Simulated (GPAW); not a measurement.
## Worked example: self-consistent single point of MgO (I4mm, 2 atoms in the cell) in GPAW

Method of the run: PBE, GPAW PAW datasets PBE (gpaw-data 1.0.1) (plane waves; GPAW 25.7.0).

This input was run:

```python
from ase import Atoms
from ase.units import GPa
from gpaw import GPAW, PW, FermiDirac

atoms = Atoms(['Mg', 'O'],
              cell=[[0.000000, 2.098685, 2.098685],
                    [2.098685, 0.000000, 2.098685],
                    [2.098685, 2.098685, 0.000000]],
              positions=[[0.000000, 0.000000, 0.049999],
                         [2.098685, 2.098685, 2.098685]],
              pbc=True)

calc = GPAW(mode=PW(950),
            xc='PBE',
            kpts=(5, 5, 5),
            occupations=FermiDirac(0.02),
            nbands=-8,
            convergence={'density': 1e-05, 'bands': -6},
            symmetry={'symmorphic': False, 'tolerance': 0.0005},
            maxiter=150)

atoms.calc = calc

energy = atoms.get_potential_energy()
print('Energy (eV):', round(energy, 6))
forces = atoms.get_forces()
print('Forces (eV/Ang):')
print(forces.round(5))
stress = atoms.get_stress()
print('Stress (GPa, Voigt):', (stress / GPa).round(4))
```

Output, abridged:

```
Input parameters:
  convergence: {bands: -6,
                density: 1e-05}
  kpts: [5 5 5]
  maxiter: 150
  mode: {ecut: 950.0,
         name: pw}
  nbands: -8
  occupations: {fixmagmom: False,
                name: fermi-dirac,
                width: 0.02}
  symmetry: {symmorphic: False,
             tolerance: 0.0005}
  xc: PBE

species:
  Mg:
    name: Magnesium
    Z: 12.0
    valence: 10
    core: 2
    charge: 0.0
    file: Mg.PBE.gz

    # Using partial waves for Mg as LCAO basis

  O:
    name: Oxygen
    Z: 8.0
    valence: 6
    core: 2
    charge: 0.0
    file: O.PBE.gz

    # Using partial waves for O as LCAO basis

Reference energy: -7490.497190  # eV

Spin-paired calculation

Convergence criteria:
 Maximum [total energy] change in last 3 cyles: 0.0005 eV / valence electron
 Maximum integral of absolute [dens]ity change: 1e-05 electrons / valence electron
 Maximum integral of absolute [eigenst]ate change: 4e-08 eV^2 / valence electron
 Maximum number of scf [iter]ations: 150

Symmetries present (total): 8
Symmetries with fractional translations: 0
125 k-points: 5 x 5 x 5 Monkhorst-Pack grid
18 k-points in the irreducible part of the Brillouin zone
       k-points in crystal coordinates                weights
   0:     0.00000000    0.00000000    0.00000000          1/125
   1:     0.20000000    0.00000000    0.20000000          4/125
   2:     0.20000000    0.20000000    0.00000000          2/125
   [... 7 lines left out ...]
          ...
  17:     0.40000000    0.40000000    0.40000000          8/125

Wave functions: Plane wave expansion
  Cutoff energy: 950.000 eV
  Number of coefficients (min, max): 1219, 1244
  Pulay-stress correction: 0.000000 eV/Ang^3 (de/decut=0.000000)

Occupation numbers: Fermi-Dirac:
  width: 0.0200  # eV

Eigensolver

Densities:
  Coarse grid: 24*24*24 grid
  Fine grid: 48*48*48 grid
  Total Charge: 0.000000

Density mixing:
  Method: separate
  Backend: pulay
  Linear mixing parameter: 0.05
  old densities: 5
  Damping of long wavelength oscillations: 50

Hamiltonian:
  XC and Coulomb potentials evaluated on a 48*48*48 grid
  External potential:
    NoExternalPotential

XC parameters: PBE with 2 nearest neighbor stencil

Number of atoms: 2
Number of atomic orbitals: 12
Number of bands in calculation: 16
Number of valence electrons: 16
Bands to converge: 10

Density initialized from atomic densities
  12 bands from LCAO basis set
  4 bands from random numbers

Atomic positions and initial magnetic moments

Positions:
   0 Mg     0.000000    0.000000    0.049999    ( 0.0000,  0.0000,  0.0000)
   1 O      2.098685    2.098685    2.098685    ( 0.0000,  0.0000,  0.0000)

Unit cell:
           periodic     x           y           z      points  spacing
  1. axis:    yes    0.000000    2.098685    2.098685    24     0.1010
  2. axis:    yes    2.098685    0.000000    2.098685    24     0.1010
  3. axis:    yes    2.098685    2.098685    0.000000    24     0.1010

  Lengths:   2.967989   2.967989   2.967989
  Angles:   60.000000  60.000000  60.000000

Effective grid spacing dv^(1/3) = 0.1102

     iter     time        total  log10-change:
                         energy   eigst   dens
iter:   1 --:--:--   -13.494959   +1.00
iter:   2 --:--:--   -13.151796   +0.08  -1.03
iter:   3 --:--:--   -12.205457   -1.03  -1.08
iter:   4 --:--:--   -12.197332   -1.95  -1.40
iter:   5 --:--:--   -12.190279   -2.29  -1.62
iter:   6 --:--:--   -12.191573c  -3.18  -2.56
iter:   7 --:--:--   -12.189882c  -4.22  -2.46
iter:   8 --:--:--   -12.189637c  -4.20  -2.86
iter:   9 --:--:--   -12.189502c  -4.61  -3.15
iter:  10 --:--:--   -12.189465c  -5.67  -3.45
iter:  11 --:--:--   -12.189465c  -7.53c -4.85
iter:  12 --:--:--   -12.189465c  -8.78c -4.88
iter:  13 --:--:--   -12.189465c  -9.58c -4.93
iter:  14 --:--:--   -12.189465c  -8.44c -4.95
iter:  15 --:--:--   -12.189465c  -8.90c -4.91
iter:  16 --:--:--   -12.189465c -10.63c -5.29c

Converged after 16 iterations.

Dipole moment: (-0.000000, -0.000000, -0.402625) |e|*Ang

Energy contributions relative to reference atoms: (reference = -7490.497190)

Kinetic:        +13.238938
Potential:      -11.194073
External:        +0.000000
XC:             -14.427068
Entropy (-ST):   -0.000000
Local:           +0.192738
SIC:             +0.000000
--------------------------
Free energy:    -12.189465
Extrapolated:   -12.189465

Showing only first 2 kpts
 Kpt  Band  Eigenvalues  Occupancy
  0     6      4.98867    2.00000
  0     7      4.98867    2.00000
  0     8      9.85708    0.00000
  0     9     20.88415    0.00000

  1     6      4.45948    2.00000
  1     7      4.46004    2.00000
  1     8     12.34200    0.00000
  1     9     17.09892    0.00000

Fermi level: 5.53837

Gap: 4.868 eV
Transition (v -> c):
  (s=0, k=0, n=7, [0.00, 0.00, 0.00]) -> (s=0, k=0, n=8, [0.00, 0.00, 0.00])
No difference between direct/indirect transitions
Energy (eV): -12.189465

Forces in eV/Ang:
  0 Mg    0.00000    0.00000   -0.29789
  1 O     0.00000    0.00000    0.29848

Stress tensor:
    -0.041266     0.000000     0.000000
     0.000000    -0.041266     0.000000
     0.000000     0.000000    -0.047293
Stress (GPa, Voigt): [-6.6116 -6.6116 -7.5771  0.      0.      0.    ]
```

The run converged in 16 iterations. GPAW prints stress with tension positive.

At such cutoffs GPAW's stress carries a finite-basis (Pulay) error, which enters relaxed cells too; its log prints stress with tension positive.

The starting cell has typed, rounded lattice constants, without a prior relaxation at this level. Its lattice was rescaled by up to half a per cent. One atom was moved a little off its site on purpose.
